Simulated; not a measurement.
A periodic model of amorphous In9Ga9Zn9O38Si:

```yaml
crystal:
  lattice:
    - [9.85452, 0.11236, -0.07125]
    - [0.11236, 9.41945, 0.13217]
    - [-0.07125, 0.13217, 9.03687]
  atoms:
    - { symbol: In, position: [0.99867, 0.57025, 0.19127] }
    - { symbol: In, position: [0.20695, 0.11317, 0.00631] }
    - { symbol: In, position: [0.86466, 0.89693, 0.03531] }
    - { symbol: In, position: [0.56850, 0.24434, 0.96888] }
    - { symbol: In, position: [0.93973, 0.39886, 0.84704] }
    - { symbol: In, position: [0.77292, 0.73987, 0.39939] }
    - { symbol: In, position: [0.30665, 0.47593, 0.70584] }
    - { symbol: In, position: [0.69636, 0.06845, 0.38094] }
    - { symbol: In, position: [0.66782, 0.49513, 0.66884] }
    - { symbol: Ga, position: [0.32779, 0.87778, 0.79055] }
    - { symbol: Ga, position: [0.34707, 0.46601, 0.08332] }
    - { symbol: Ga, position: [0.64426, 0.88962, 0.75871] }
    - { symbol: Ga, position: [0.13517, 0.67395, 0.89083] }
    - { symbol: Ga, position: [0.90995, 0.23153, 0.14300] }
    - { symbol: Ga, position: [0.10314, 0.02269, 0.32779] }
    - { symbol: Ga, position: [0.41364, 0.18138, 0.27891] }
    - { symbol: Ga, position: [0.67122, 0.61900, 0.02313] }
    - { symbol: Ga, position: [0.26395, 0.72191, 0.31580] }
    - { symbol: Zn, position: [0.64780, 0.44508, 0.28910] }
    - { symbol: Zn, position: [0.48286, 0.75576, 0.50521] }
    - { symbol: Zn, position: [0.79438, 0.14342, 0.74843] }
    - { symbol: Zn, position: [0.90709, 0.29008, 0.46661] }
    - { symbol: Zn, position: [0.07789, 0.63794, 0.54961] }
    - { symbol: Zn, position: [0.48611, 0.90008, 0.11488] }
    - { symbol: Zn, position: [0.96434, 0.91842, 0.63388] }
    - { symbol: Zn, position: [0.17934, 0.36380, 0.37008] }
    - { symbol: Zn, position: [0.47812, 0.18223, 0.64666] }
    - { symbol: O, position: [0.59847, 0.08626, 0.79472] }
    - { symbol: O, position: [0.11455, 0.03957, 0.54459] }
    - { symbol: O, position: [0.76993, 0.27727, 0.28543] }
    - { symbol: O, position: [0.76249, 0.55554, 0.86041] }
    - { symbol: O, position: [0.78972, 0.23606, 0.96051] }
    - { symbol: O, position: [0.31359, 0.58774, 0.90774] }
    - { symbol: O, position: [0.10180, 0.82392, 0.33075] }
    - { symbol: O, position: [0.64786, 0.88031, 0.53369] }
    - { symbol: O, position: [0.63941, 0.81326, 0.98717] }
    - { symbol: O, position: [0.01223, 0.38317, 0.06351] }
    - { symbol: O, position: [0.99050, 0.71375, 0.01134] }
    - { symbol: O, position: [0.48094, 0.78306, 0.72475] }
    - { symbol: O, position: [0.32390, 0.92243, 0.98748] }
    - { symbol: O, position: [0.62313, 0.57458, 0.45993] }
    - { symbol: O, position: [0.83040, 0.35023, 0.65536] }
    - { symbol: O, position: [0.21616, 0.59167, 0.17450] }
    - { symbol: O, position: [0.77824, 0.60405, 0.20294] }
    - { symbol: O, position: [0.35436, 0.36890, 0.27589] }
    - { symbol: O, position: [0.03584, 0.21474, 0.32025] }
    - { symbol: O, position: [0.83218, 0.93025, 0.80744] }
    - { symbol: O, position: [0.00824, 0.05454, 0.09850] }
    - { symbol: O, position: [0.28460, 0.63017, 0.51744] }
    - { symbol: O, position: [0.15193, 0.82161, 0.75461] }
    - { symbol: O, position: [0.34808, 0.28484, 0.98254] }
    - { symbol: O, position: [0.01802, 0.48699, 0.40683] }
    - { symbol: O, position: [0.54936, 0.09974, 0.15864] }
    - { symbol: O, position: [0.84689, 0.09299, 0.54514] }
    - { symbol: O, position: [0.08779, 0.18412, 0.80540] }
    - { symbol: O, position: [0.09093, 0.52688, 0.75459] }
    - { symbol: O, position: [0.26739, 0.07101, 0.23881] }
    - { symbol: O, position: [0.50285, 0.37537, 0.73711] }
    - { symbol: O, position: [0.23273, 0.29826, 0.58032] }
    - { symbol: O, position: [0.32303, 0.07072, 0.71863] }
    - { symbol: O, position: [0.52177, 0.17749, 0.44669] }
    - { symbol: O, position: [0.79482, 0.91501, 0.25246] }
    - { symbol: O, position: [0.55053, 0.47250, 0.08607] }
    - { symbol: O, position: [0.90807, 0.73221, 0.57206] }
    - { symbol: O, position: [0.43656, 0.78904, 0.29567] }
    - { symbol: Si, position: [0.18027, 0.14953, 0.65945] }
```

Methods: PBE, scalar-relativistic without spin-orbit coupling; r2SCAN, scalar-relativistic without spin-orbit coupling; HSE06, scalar-relativistic without spin-orbit coupling. Neutral PBE cell, which sets geometry, pressure and energy: sampling: a 2×2×2 Γ-centred mesh; Fermi-Dirac width 0.02 eV; no spin polarisation. Exact exchange is cut at the faces of this 9 Å cell, which leaves hybrid gaps a finite-size error.

A CHGNet melt-quench gave the starting glass, which DFT then relaxed. O atoms were pushed apart under 1.9 Å during the dynamics, to hinder bonds among them. The hot cell started wider than the set density and was brought back towards it in steps. It is the lowest in DFT energy of 2 quenches. It is a model cell: composition and starting density were chosen by hand, and all elements were melted together. No dispersion term was used. Its density started from a set value of 5.71 and ended at 5.71 g/cm³. Cooling (nominally 210 K/ps over its main leg) ran many orders faster than in experiment, which tends to leave more defects and strain. A cell of this size samples the disorder only roughly. The volume was held where the preparation left it and the shape relaxed.

Give the pressure and the spacing of the highest filled and lowest empty levels.


| Item | Value |
|---|---|
| Pressure on a 2×2×2 Γ-centred mesh | 1.67 GPa |
| Largest force and stress component on that mesh (the relaxation ran on the zone centre alone) | 0.09 eV/Å and 1.8 GPa |
| Level gap on a 2×2×2 Γ-centred mesh (PBE) | 0.59 eV |
| Level gap at the zone centre (PBE) | 0.59 eV |
| Level gap at the zone centre (r2SCAN) | 1.02 eV |
| Level gap at the zone centre (HSE06) | 2.16 eV |
| Distance between the nearest levels spread over more than a fifth of the atoms or a third of the atoms of their main element (six at least) (PBE, zone centre) | 0.82 eV |

At PBE and the zone centre, how localised are the states just below and above the Fermi level (participation number: the atoms over which a state spreads)?

The highest filled state is spread over 10.6 atoms' worth, largest on O54, with weights by element (charge in smoothed Voronoi cells) O 0.78, Zn 0.19, In 0.01. The lowest empty state is spread over 57.6 atoms' worth, largest on In9, with weights by element (charge in smoothed Voronoi cells) O 0.52, In 0.22, Zn 0.13.

At PBE the levels at the filled edge of the gap are localised (band-tail or defect states).

Bonds are counted up to In-In 3.12 Å, In-Ga 2.90 Å, In-Zn 2.90 Å, In-O 2.66 Å, In-Si 2.78 Å, Ga-Ga 2.68 Å, Ga-Zn 2.68 Å, Ga-O 2.42 Å, Ga-Si 2.56 Å, Zn-Zn 2.68 Å, Zn-O 2.44 Å, Zn-Si 2.56 Å, O-O 1.58 Å, O-Si 2.12 Å, Si-Si 2.60 Å. Two cations that share two anions don't count as bonded, nor two that share one unless they lie closer than In-In 3.04 Å, In-Ga 2.82 Å, In-Zn 2.82 Å, In-Si 2.71 Å, Ga-Ga 2.61 Å, Ga-Zn 2.61 Å, Ga-Si 2.49 Å, Zn-Zn 2.61 Å, Zn-Si 2.49 Å, Si-Si 2.38 Å.

Added carriers, by PBE, scalar-relativistic without spin-orbit coupling on the zone centre alone. Charged cells keep the cell fixed and stand in a uniform background, with no image correction, at a width of 0.01 eV; where the count is odd the moment is locked at 1 μB, unless the neutral cell bore moments. Each starts from the undistorted neutral geometry alone. PBE's self-interaction favours spread-out carriers, so it can miss traps that a hybrid finds.

What happens at PBE when the cell takes an extra electron and the atoms relax?

Relaxation lowers the charged cell by 0.01 eV. The largest moves are O58 0.02 Å, In7 0.02 Å, O55 0.02 Å, O31 0.02 Å. The level that holds the added charge spreads over 57.4 atoms' worth, most on In9 (weight 0.04): a carrier spread over the cell. No bond crosses its cut-off with a change of over 0.15 Å (metal-metal contacts aside). Made neutral again at that geometry, the cell lies +0.01 eV from the neutral start (a closed shell was imposed there, with levels 0.56 eV apart, so this is an upper bound).

What happens at PBE when the cell takes a hole and the atoms relax?

Relaxation lowers the charged cell by 0.13 eV. The largest moves are Zn25 0.10 Å, In8 0.08 Å, O65 0.06 Å, O29 0.06 Å. The level that was emptied spreads over 10.7 atoms' worth, most on O54 (weight 0.23): a partly localised carrier. No bond crosses its cut-off with a change of over 0.15 Å (metal-metal contacts aside). Made neutral again at that geometry, the cell lies +0.17 eV from the neutral start (a closed shell was imposed there, with levels 0.22 eV apart, so this is an upper bound).
